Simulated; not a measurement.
Start of a relaxation of (ZnS)4/(ZnSe)5 zinc blende (111) superlattice on ZnSe:

```xyz
18
Lattice="4.0538 0.0000 0.0000 -2.0269 3.5107 0.0000 0.0000 0.0000 28.6507" Properties=species:S:1:pos:R:3 pbc="T T T"
Zn     0.0000     0.0000     0.0000
S      0.0000     0.0000     2.2691
Zn     0.0000     2.3404     3.0255
S      0.0000     2.3404     5.2946
Zn     2.0269     1.1702     6.0510
S      2.0269     1.1702     8.3201
Zn     0.0000     0.0000     9.0764
S      0.0000     0.0000    11.3455
Zn     0.0000     2.3404    12.1019
Se     0.0000     2.3404    14.5842
Zn     2.0269     1.1702    15.4117
Se     2.0269     1.1702    17.8940
Zn     0.0000     0.0000    18.7214
Se     0.0000     0.0000    21.2037
Zn     0.0000     2.3404    22.0312
Se     0.0000     2.3404    24.5135
Zn     2.0269     1.1702    25.3409
Se     2.0269     1.1702    27.8232
```

Computed with PBE (plane waves to 420 eV, PAW). No spin–orbit coupling. Its k-point mesh 9×9×1, Fermi–Dirac width 0.01 eV.

Held fixed: cell quantities a, b, angles; free forces relaxed under 0.02 eV/Å.

Problem. What does it relax into, and how much energy is released?

Solution. The energy falls by 0.111 eV, and the end has space group P3m1, which the start had and the run cannot lower.

```xyz
18
Lattice="4.0538 0.0000 0.0000 -2.0269 3.5107 0.0000 0.0000 0.0000 28.7539" Properties=species:S:1:pos:R:3 pbc="T T T"
Zn     0.0000     0.0000    -0.0427
S      0.0000     0.0000     2.3149
Zn     0.0000     2.3404     3.0068
S      0.0000     2.3404     5.3685
Zn     2.0269     1.1702     6.0590
S      2.0269     1.1702     8.4211
Zn     0.0000     0.0000     9.1109
S      0.0000     0.0000    11.4724
Zn     0.0000     2.3404    12.1599
Se     0.0000     2.3404    14.6421
Zn     2.0269     1.1702    15.4692
Se     2.0269     1.1702    17.9487
Zn     0.0000     0.0000    18.7775
Se     0.0000     0.0000    21.2574
Zn     0.0000     2.3404    22.0873
Se     0.0000     2.3404    24.5667
Zn     2.0269     1.1702    25.3964
Se     2.0269     1.1702    27.8749
```
